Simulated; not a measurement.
```
CELL_PARAMETERS angstrom
      3.06290     0.00000     0.00000
      0.00000     3.06290     0.00000
      0.00000     0.00000    26.41891
ATOMIC_POSITIONS crystal
  Sc 0.00000 0.00000 0.00207
  N  0.50000 0.50000 0.99966
  Sc 0.50000 0.50000 0.08916
  N  0.00000 0.00000 0.08787
  Sc 0.00000 0.00000 0.17582
  N  0.50000 0.50000 0.17531
  Sc 0.50000 0.50000 0.26248
  N  0.00000 0.00000 0.26299
  Sc 0.00000 0.00000 0.34915
  N  0.50000 0.50000 0.35043
  Sc 0.50000 0.50000 0.43623
  N  0.00000 0.00000 0.43864
  Ti 0.00000 0.00000 0.51993
  N  0.50000 0.50000 0.52021
  Ti 0.50000 0.50000 0.59973
  N  0.00000 0.00000 0.59933
  Ti 0.00000 0.00000 0.67893
  N  0.50000 0.50000 0.67959
  Ti 0.50000 0.50000 0.75937
  N  0.00000 0.00000 0.75871
  Ti 0.00000 0.00000 0.83857
  N  0.50000 0.50000 0.83897
  Ti 0.50000 0.50000 0.91837
  N  0.00000 0.00000 0.91809
```

Method: PBE (plane waves to 420 eV, PAW). Spin–orbit coupling is left out; the runs are not spin-polarised. Its k-point mesh 12×12×2, Fermi–Dirac width 0.05 eV.

**Question.** This cell holds two materials in layers. Name them, and say how bulk TiN is strained when held on this in-plane lattice and left free along the normal.

**Answer.** A (001) superlattice of 6 layers of ScN and 6 of TiN (both in the rock salt type), in-plane lattice that of TiN strained by +2 %; the cell holds Sc6N12Ti6.
- strain of bulk TiN held on this lattice, in plane and along the normal = +1.99 %, then -0.81 %
- band offsets = not given, since TiN is a metal and has no gap to line up with ScN's bands
